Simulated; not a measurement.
**Band offsets of AgI against MgTe**

Offsets in eV, AgI less MgTe, by the potential line-up in superlattices of n layers of MgTe and m of AgI; unequal periods and cells without a usable line-up are left out; lattices are PBE's; HSE06 edges stand on the PBE line-up; where a layer carries a field, the mean of both interfaces. Materials are held in the type named, stable or not.

Methods: PBE (plane waves to 420 eV, PAW); HSE06 (plane waves to 420 eV, PAW). Geometries and values that name no level are of the first. Spin–orbit coupling is left out; with elements this heavy it can move edges by tenths of an eV. HSE06 ran on meshes of its own (4×3×5, 4×3×4); its edges and gaps are taken over the mesh and over extra points off it, mostly where PBE has its edges.

| type and plane | in-plane lattice | n/m | interfaces | ΔEv PBE | ΔEc PBE | ΔEv HSE06 | ΔEc HSE06 |
|---|---|---|---|---|---|---|---|
| (1) zinc blende (110) | AgI | 7/7 | plain | +0.15 | -0.63 | -0.07 | -0.51 |
| (2) zinc blende (110) | InSb | 7/7 | plain | +0.14 | -0.62 | -0.08 | -0.50 |
| (3) zinc blende (110) | MgTe | 7/7 | plain | +0.29 | -0.71 | +0.08 | ? |

Question: Some entries are withheld; supply them.

Answer: 
- (3) zinc blende (110), ΔEc HSE06: -0.61
